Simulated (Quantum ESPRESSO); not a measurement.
## Short convergence ladders for CaPb3 (P4mm, 4 atoms in the cell)

```
CaPb3
1.0
    4.90277     0.00000     0.00000
    0.00000     4.90277     0.00000
    0.00000     0.00000     4.90277
Ca Pb
1 3
Cartesian
  0.00000   0.00000   0.05000
  0.00000   2.45138   2.45138
  2.45138   0.00000   2.45138
  2.45138   2.45138   0.00000
```

Base method: PBEsol, GBRV 1.5 ultrasoft (PBESOL) pseudopotentials (plane waves; Quantum ESPRESSO).

Base settings: ecutwfc = 40 Ry; ecutrho = 200 Ry; occupations = smearing; smearing = gauss; degauss = 0.0073499 Ry; potentials = {Ca: ca_pbesol_v1.uspp.F.UPF, Pb: pb_pbesol_v1.uspp.F.UPF}; K_POINTS = automatic 3 3 3 0 0 0; conv_thr = 1e-09 Ry.

The count of work is k-points × plane waves × bands × iterations; it is no time. Core times come from one kind of shared machine, to one figure; runs under 30 s, and times out of line with those of neighbouring steps, give none.

**The cutoff for other potential files**

Level: DFT, PBEsol, plane waves, PseudoDojo standard norm-conserving (PBESOL) pseudopotentials.

In this ladder: ecutrho = default; pseudopotentials = {Ca: Ca.upf, Pb: Pb.upf}.

The second cell is the first with its lattice scaled by 0.98.

The mesh stays at the base's, so the ladder's end is converged at best in this setting alone.

Only quantities that move along the ladder and can be compared are tabulated.

```csv
ecutwfc,free energy less the last step's (meV/atom),energy of the compressed cell less the first (meV/atom),pressure (GPa),largest difference of a force vector from the last step's (eV/Å),count of work / last,core time / last (rough)
32 Ry,2807.37,-3.91,-86.55,0.008,0.11,–
38 Ry,540.86,-29.17,-24.21,0.006,0.14,–
49 Ry,20.10,-11.72,-3.28,0.002,0.19,–
60 Ry,1.59,-11.82,-2.38,0.001,0.28,–
70 Ry,0.60,-11.84,-2.32,0.000,0.35,–
84 Ry,0.20,-11.84,-2.32,0.000,0.47,0.5
105 Ry,0.09,-11.84,-2.32,0.000,0.65,0.6
140 Ry,0.00,-11.84,-2.32,0.000,1.0,1
```

Coarsest ecutwfc that holds the forces within 0.005 eV/Å of the last step, with all finer ones: 49 Ry, at 0.19 of the last step's count of work; the step before is off by 0.006 eV/Å.

Coarsest ecutwfc that holds the energy of the compressed cell less the first within 0.2 meV/atom of the last step, with all finer ones: 49 Ry, at 0.19 of the last step's count of work; the step before is off by 17 meV/atom.

Coarsest ecutwfc that holds the free energy within 5 meV/atom of the last step, with all finer ones: 60 Ry, at 0.28 of the last step's count of work; the step before is off by 20 meV/atom.

The energy difference between the two cells stays within 1 meV/atom of the last step's from 49 Ry on, the total only from 70 Ry on: much of the error is common to both cells and cancels.

At the lowest cutoff the pressure lies 84.2 GPa under the last step's, the usual sign of Pulay stress in an incomplete plane-wave basis.

**The relaxed cell against the cutoff**

On CaPb3 (Pm-3m, 4 atoms in the cell): atoms on their sites.

In this ladder: calculation = vc-relax; tprnfor = default; tstress = default. Moved along: ecutrho.

The mesh stays at the base's, so the ladder's end is converged at best in this setting alone.

Only quantities that move along the ladder and can be compared are tabulated.

```csv
ecutwfc,relaxed volume (Å³/atom),relaxation steps,core time / last (rough)
20 Ry,25.257,4,0.1
24 Ry,27.602,4,0.1
28 Ry,27.870,4,0.2
34 Ry,27.880,4,0.2
40 Ry,27.857,4,0.3
48 Ry,27.854,4,0.4
60 Ry,27.855,4,0.5
80 Ry,27.884,4,1
```

Coarsest ecutwfc that holds the relaxed volume within 0.139 Å³/atom of the last step, with all finer ones: 28 Ry, at about 0.2 of the last step's time; the step before is off by 0.28 Å³/atom.

At the lowest cutoff the cell relaxes to a volume 9.4 % smaller than at the highest.

On the base run: the starting cell comes from a database of computed structures (which also holds hypothetical and non-ambient phases and stackings), without a prior relaxation at this level. Its lattice was rescaled by up to half a per cent. One atom was moved a little off its site on purpose. Without a gap this mesh is coarse (it stands for a supercell whose shortest vector is 15 Å).
